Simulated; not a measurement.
This concerns the formation energy of the neutral V_Si in TiSi2 (Fddd). Reaction: 32 TiSi2 (Fddd) → cell A + Si (diamond).

Cell A: a supercell of 96 sites of TiSi2 (Fddd) with one empty Si site; spin state with PBE: run without spin, k-point mesh 3×3×2.
```yaml
crystal:
  lattice:
    - [9.61475, 0.00000, 0.00000]
    - [0.00000, 8.27057, 0.00000]
    - [0.00000, 0.00000, 17.11928]
  atoms:
    - { symbol: Ti, position: [0.25000, 0.99317, 0.00000] }
    - { symbol: Ti, position: [0.37170, 0.25260, 0.12383] }
    - { symbol: Ti, position: [0.24949, 0.50130, 0.25066] }
    - { symbol: Ti, position: [0.37463, 0.75009, 0.37477] }
    - { symbol: Ti, position: [0.99977, 0.00139, 0.24932] }
    - { symbol: Ti, position: [0.12474, 0.25036, 0.37523] }
    - { symbol: Ti, position: [0.99786, 0.49944, 0.00026] }
    - { symbol: Ti, position: [0.12525, 0.74960, 0.12440] }
    - { symbol: Si, position: [0.25000, 0.64881, 0.00000] }
    - { symbol: Si, position: [0.37421, 0.91157, 0.12524] }
    - { symbol: Si, position: [0.37201, 0.58247, 0.12357] }
    - { symbol: Si, position: [0.24954, 0.83746, 0.24962] }
    - { symbol: Si, position: [0.25008, 0.16290, 0.25015] }
    - { symbol: Si, position: [0.37497, 0.41244, 0.37505] }
    - { symbol: Si, position: [0.37461, 0.08763, 0.37486] }
    - { symbol: Si, position: [0.00101, 0.33982, 0.24929] }
    - { symbol: Si, position: [0.99971, 0.66273, 0.24980] }
    - { symbol: Si, position: [0.12440, 0.91296, 0.37478] }
    - { symbol: Si, position: [0.12430, 0.58802, 0.37519] }
    - { symbol: Si, position: [0.00048, 0.83686, 0.99972] }
    - { symbol: Si, position: [0.00663, 0.16749, 0.00129] }
    - { symbol: Si, position: [0.12560, 0.41108, 0.12505] }
    - { symbol: Si, position: [0.12672, 0.09017, 0.12408] }
    - { symbol: Ti, position: [0.25000, 0.00024, 0.50000] }
    - { symbol: Ti, position: [0.37526, 0.25036, 0.62477] }
    - { symbol: Ti, position: [0.25051, 0.50130, 0.74934] }
    - { symbol: Ti, position: [0.37475, 0.74960, 0.87560] }
    - { symbol: Ti, position: [0.00108, 0.99986, 0.75022] }
    - { symbol: Ti, position: [0.12830, 0.25260, 0.87617] }
    - { symbol: Ti, position: [0.99986, 0.50046, 0.49989] }
    - { symbol: Ti, position: [0.12537, 0.75009, 0.62523] }
    - { symbol: Si, position: [0.25000, 0.33802, 0.50000] }
    - { symbol: Si, position: [0.25000, 0.66213, 0.50000] }
    - { symbol: Si, position: [0.37560, 0.91296, 0.62522] }
    - { symbol: Si, position: [0.37570, 0.58802, 0.62481] }
    - { symbol: Si, position: [0.25046, 0.83746, 0.75038] }
    - { symbol: Si, position: [0.24992, 0.16290, 0.74985] }
    - { symbol: Si, position: [0.37440, 0.41108, 0.87495] }
    - { symbol: Si, position: [0.37328, 0.09017, 0.87592] }
    - { symbol: Si, position: [0.00118, 0.33783, 0.75069] }
    - { symbol: Si, position: [0.00115, 0.66200, 0.75056] }
    - { symbol: Si, position: [0.12579, 0.91157, 0.87476] }
    - { symbol: Si, position: [0.12799, 0.58247, 0.87643] }
    - { symbol: Si, position: [0.99989, 0.83810, 0.50014] }
    - { symbol: Si, position: [0.99969, 0.16269, 0.50005] }
    - { symbol: Si, position: [0.12503, 0.41244, 0.62495] }
    - { symbol: Si, position: [0.12539, 0.08763, 0.62514] }
    - { symbol: Ti, position: [0.75000, 0.00187, 0.00000] }
    - { symbol: Ti, position: [0.87402, 0.24922, 0.12540] }
    - { symbol: Ti, position: [0.74916, 0.49994, 0.25009] }
    - { symbol: Ti, position: [0.87460, 0.75055, 0.37507] }
    - { symbol: Ti, position: [0.49892, 0.99986, 0.24978] }
    - { symbol: Ti, position: [0.62478, 0.25057, 0.37473] }
    - { symbol: Ti, position: [0.50214, 0.49944, 0.99974] }
    - { symbol: Ti, position: [0.62484, 0.74872, 0.12498] }
    - { symbol: Si, position: [0.75000, 0.33526, 0.00000] }
    - { symbol: Si, position: [0.75000, 0.66434, 0.00000] }
    - { symbol: Si, position: [0.87452, 0.91255, 0.12459] }
    - { symbol: Si, position: [0.87550, 0.58694, 0.12523] }
    - { symbol: Si, position: [0.74988, 0.83728, 0.24982] }
    - { symbol: Si, position: [0.74905, 0.16251, 0.24983] }
    - { symbol: Si, position: [0.87476, 0.41228, 0.37484] }
    - { symbol: Si, position: [0.87466, 0.08864, 0.37477] }
    - { symbol: Si, position: [0.49882, 0.33783, 0.24931] }
    - { symbol: Si, position: [0.49885, 0.66200, 0.24944] }
    - { symbol: Si, position: [0.62507, 0.91262, 0.37471] }
    - { symbol: Si, position: [0.62447, 0.58876, 0.37493] }
    - { symbol: Si, position: [0.49952, 0.83686, 0.00028] }
    - { symbol: Si, position: [0.49337, 0.16749, 0.99871] }
    - { symbol: Si, position: [0.62470, 0.41246, 0.12488] }
    - { symbol: Si, position: [0.62215, 0.08709, 0.12432] }
    - { symbol: Ti, position: [0.75000, 0.00000, 0.50000] }
    - { symbol: Ti, position: [0.87522, 0.25057, 0.62527] }
    - { symbol: Ti, position: [0.75084, 0.49994, 0.74991] }
    - { symbol: Ti, position: [0.87516, 0.74872, 0.87502] }
    - { symbol: Ti, position: [0.50023, 0.00139, 0.75068] }
    - { symbol: Ti, position: [0.62598, 0.24922, 0.87460] }
    - { symbol: Ti, position: [0.50014, 0.50046, 0.50011] }
    - { symbol: Ti, position: [0.62540, 0.75055, 0.62493] }
    - { symbol: Si, position: [0.75000, 0.33761, 0.50000] }
    - { symbol: Si, position: [0.75000, 0.66223, 0.50000] }
    - { symbol: Si, position: [0.87493, 0.91262, 0.62529] }
    - { symbol: Si, position: [0.87553, 0.58876, 0.62507] }
    - { symbol: Si, position: [0.75012, 0.83728, 0.75018] }
    - { symbol: Si, position: [0.75095, 0.16251, 0.75017] }
    - { symbol: Si, position: [0.87530, 0.41246, 0.87512] }
    - { symbol: Si, position: [0.87785, 0.08709, 0.87568] }
    - { symbol: Si, position: [0.49899, 0.33982, 0.75071] }
    - { symbol: Si, position: [0.50029, 0.66273, 0.75020] }
    - { symbol: Si, position: [0.62548, 0.91255, 0.87541] }
    - { symbol: Si, position: [0.62450, 0.58694, 0.87477] }
    - { symbol: Si, position: [0.50011, 0.83810, 0.49986] }
    - { symbol: Si, position: [0.50031, 0.16269, 0.49995] }
    - { symbol: Si, position: [0.62524, 0.41228, 0.62516] }
    - { symbol: Si, position: [0.62534, 0.08864, 0.62523] }
```

Reference: Si (diamond, Fd-3m), 2 atoms in the cell, k-point mesh 10×10×10 on the run's own vectors. Conventional cell: a = b = c = 5.4700 Å, α = β = γ = 90.00°.

Reference: TiSi2 (Fddd), 96 atoms in the cell, the relaxed perfect crystal repeated, atoms not moved again; spin state with PBE: run without spin, k-point mesh 3×3×2 on the run's own vectors.

All numbers come from an electronic-structure code, plane waves with PAW, the program's default PAW set, cutoff 500 eV. The structures are at rest with PBE, within the held lattices; other levels are single points on them. Neutral cells; Fermi-Dirac smearing of at most 0.05 eV in the solids, energies taken to zero width. The lattices are those relaxed with PBE, so at other levels the solids can be strained. Larger cells are relaxed from a start prepared with the learned potential CHGNet, on a coarser mesh till forces fall under 0.03 eV/Å, which some starts already meet. A dispersion term (D3(BJ), or D4 for r2SCAN) was computed beside these levels and is taken off wherever the name lacks it. The PAW files were made for PBE and serve at the other functionals too. Space groups of crystals are read within 0.01 Å. No zero-point or thermal terms. No structure search was made; lower ones may exist. Values are for these cell sizes. Mesh and cell size may move defect energies by 0.1 eV or more. The value holds for the reservoirs listed; other chemical potentials shift it. Cell A has symmetry P2 within 0.02 Å and got no random move, so less symmetric positions, which may lie lower, weren't tried.

**Question.** Estimate the value that r2SCAN returns for this input.

**Answer.** 2.43 eV, for 32 TiSi2 (Fddd) → cell A + Si (diamond).
